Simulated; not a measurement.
Results of PBEsol (plane waves, PAW) for SrRuO₃ (Pm-3m, No. 221; start mp-4346; another space group than a measured phase of this formula).

Numerical settings: plane-wave cutoff 520 eV, 14×14×14 k mesh, Fermi–Dirac smearing 0.05 eV, spin-polarised start, scalar-relativistic PAW data made under PBE.

Cell (relaxed with PBEsol):

```cif
data_O3RuSr
_chemical_formula_sum 'Sr1 Ru1 O3'
_space_group_name_H-M_alt 'P 1'
_space_group_IT_number 1
_cell_length_a 3.90978
_cell_length_b 3.90978
_cell_length_c 3.90978
_cell_angle_alpha 90.000
_cell_angle_beta 90.000
_cell_angle_gamma 90.000
loop_
_space_group_symop_operation_xyz
  'x, y, z'
loop_
_atom_site_label
_atom_site_type_symbol
_atom_site_fract_x
_atom_site_fract_y
_atom_site_fract_z
_atom_site_occupancy
Sr1 Sr 0.50000 0.50000 0.50000 1
Ru1 Ru 0.00000 0.00000 0.00000 1
O1 O 0.50000 0.00000 0.00000 1
O2 O 0.00000 0.50000 0.00000 1
O3 O 0.00000 0.00000 0.50000 1
```

Question: What does this level give for the magnetic moment (largest site, within a sphere)?

Answer: 
magnetic moment (largest site, within a sphere): 0.82 μB

Note: the order is ferromagnetic (one Ru per cell); other orders were not tried. The sphere around Ru holds only part of the moment: the whole cell, oxygen included, has 1.57 μB.

Moments are spin moments.

Static lattice: no zero-point or thermal effects.

A start named mp-… is a Materials Project structure, which can be a computed phase never made.

The program is a code for electronic structure.
